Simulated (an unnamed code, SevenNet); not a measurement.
AlB2-type YSi2 (idealised cell with every Si site filled; the real AlB2-type silicide has Si vacancies, so its lattice constants differ): properties by level of theory

| level (code) | lattice constant a (Å) | c axis length (Å) |
|---|---|---|
| SevenNet-0 | 4.108 | 3.954 |
| SevenNet-l3i5 | 4.105 | 3.967 |
| LDA (unnamed code) | 4.032 | 3.867 |
| PBE (unnamed code) | 4.102 | 3.958 |
| PBEsol (unnamed code) | 4.065 | 3.897 |
| r²SCAN (unnamed code) | 4.068 | 3.999 |

Caveats: the relaxation could not lower the start's symmetry, so the cell can be a saddle point above a distorted one (SevenNet-0, SevenNet-l3i5, LDA, PBE, PBEsol, r²SCAN). The unnamed code's density-functional and Hartree–Fock values are scalar-relativistic unless marked +SOC, with PAW data made under PBE.

The crystal itself was run without spin with LDA, PBE, PBEsol, r²SCAN; a magnetic state was not tried in these runs.

The unnamed code is a program for electronic structure.
